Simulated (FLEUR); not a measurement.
**A short convergence ladder for Tm (P-3m1, 2 atoms in the cell)**

```
Tm
1.0
    1.76115    -3.05040     0.00000
    1.76115     3.05040     0.00000
    0.00000     0.00000     5.52225
Tm
2
Cartesian
  1.76115   1.01680   1.43056
  1.76115  -1.01680   4.14169
```
Moments meant for the start (each program seeds them in its own way; μB, in the order of the atoms Tm Tm): 2.0 2.0.

Base method: LDA (Perdew-Zunger), all-electron FLAPW (FLEUR), scalar-relativistic valence.

Base settings: Kmax = 3.8 1/bohr; GmaxXC = 15.2 1/bohr; xcFunctional = pz; jspins = 2; l_soc = F; mode = hist; fermiSmearingEnergy = 0.00367493 Htr; mesh (inpgen div1-3) = 5 5 3; inpgen gamma flag = false; Gmax = 15.2 1/bohr.

**The k-point mesh**

Moved along: kpt_gamma.

Only quantities that move along the ladder and can be compared are tabulated.

| kpt_div | free energy less the last step's (meV/atom) | largest difference of a force vector from the last step's (eV/Å) | net moment (μB/atom) |
|---|---|---|---|
| 2 2 1 | -232.32 | 0.080 | 1.563 |
| 2 2 2 | -440.70 | 0.013 | 1.320 |
| 3 3 2 | 85.92 | 0.053 | 1.143 |
| 4 4 2 | -23.28 | 0.011 | 1.141 |
| 4 4 3 | -3.86 | 0.008 | 1.101 |
| 5 5 3 | 0.00 | 0.000 | 1.114 |

Coarsest kpt_div that holds the net moment within 0.05 μB/atom of the last step, with all finer ones: 3 3 2; the step before is off by 0.21 μB/atom.

Coarsest kpt_div that holds the free energy within 5 meV/atom: not settled: the last two steps still differ by 3.9 meV/atom, over half the tolerance, so the ladder does not show it.

On the base run: the starting cell has typed, rounded lattice constants, without a prior relaxation at this level. Its lattice was rescaled by up to half a per cent. One atom was moved a little off its site on purpose. The magnetic order is the one reached from the typed start; others were not searched systematically. With U or open f shells several self-consistent states can exist. The f electrons are in the valence without U or exact exchange, which can misplace them near the Fermi level. Spin-orbit terms, which matter for f shells, are left out. Values depend on the basis (sphere radii, cutoffs, local orbitals), which need not be converged.
